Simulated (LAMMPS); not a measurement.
Surface tension of the liquid across the composition of Al (fcc) with a share x of Al sites Cu; each row has its own temperature.

Computed with classical MD, pair style adp, file AlCu.adp (LAMMPS).

```csv
x,surface tension,T (K)
0.1,0.73 ± 0.03 N/m,1170
0.25,0.80 ± 0.04 N/m,1250
0.9,0.80 ± 0.05 N/m,1580
```

The tension isn't flat between x = 0.25 and 0.9: at x = 0.5 and 1380 K the same potential gives 1.15 ± 0.07 N/m, in a film with a small solid-like share (about 0.04).

Uncertainties are statistical and leave out the potential's own error.
